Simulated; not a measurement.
Take BeTe in the zinc blende structure (space group F-43m, No. 216; a = 5.664 Å) as the base. Axes: x, y, z lie along the cube axes.

Perturbation: the cell is stretched by 2.83 % along z with no lateral relaxation; the atoms relax in the strained cell.

Levels (PAW): PBE (420 eV, without spin-orbit coupling); HSE06+SOC (420 eV, noncollinear with spin-orbit coupling).

The geometry is relaxed with PBE.

- PBE band gap = 1.98 eV
- PBE valence-band top at Γ = 0.00, 0.00, -0.15 eV

Predict the band gap and valence-band top at Γ from HSE06+SOC.

The band gap goes up by 0.36 eV (1.98 eV → 2.34 eV); the valence-band top at Γ (three highest Kramers pairs, from the VBM) goes from 0.00, 0.00, -0.15 eV to 0.00, -0.11, -1.06 eV.

Single points use the geometry relaxed with PBE. HSE06 gaps are upper bounds (no full band path). The spin-orbit shifts are approximate. Spin-orbit coupling, missing from the scalar runs, can matter with Te. Whether these cells are dynamically stable was not tested.
